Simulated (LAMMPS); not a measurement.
Dislocations in Pd (fcc), in cylinders with a held elastic rim.

All values are model results, not measurements: classical force field (static), pair style meam, file library.meam (library.meam-Pd) (LAMMPS).

| dislocation | core energy | K | ribbon | critical stress |
|---|---|---|---|---|
| 1/2<110> edge, start split 0, period 4.8 Å | 0.42 eV/Å | 82.8 GPa | 0 Å | between 2100 and 2360 MPa |
| 1/2<110> edge, start split 3, period 4.8 Å | 0.28 eV/Å | 82.8 GPa | 5.1 Å | between 1680 and 1880 MPa |
| 1/2<110> edge, start split 6, period 4.8 Å | 0.21 eV/Å | 82.4 GPa | 7.3 Å | - |

The rows are one and the same dislocation, relaxed from partials set 0, 3 or 6 glide steps apart. Each start stays in its own core, so the two of higher energy are metastable, and the widest start needn't have reached the lowest core either. Core energies are taken at a radius of one Burgers vector.

Caution: a held rim pushes back on a moving core: stresses under about 20 MPa are upper bounds.

Caution: the potential MEAM library.meam-Pd is a first-neighbour MEAM set with a 4 Å cutoff, used here without a parameter file and away from the static properties it was fitted to. Its critical stresses in the GPa range are far too high for an fcc metal, where such dislocations glide easily.
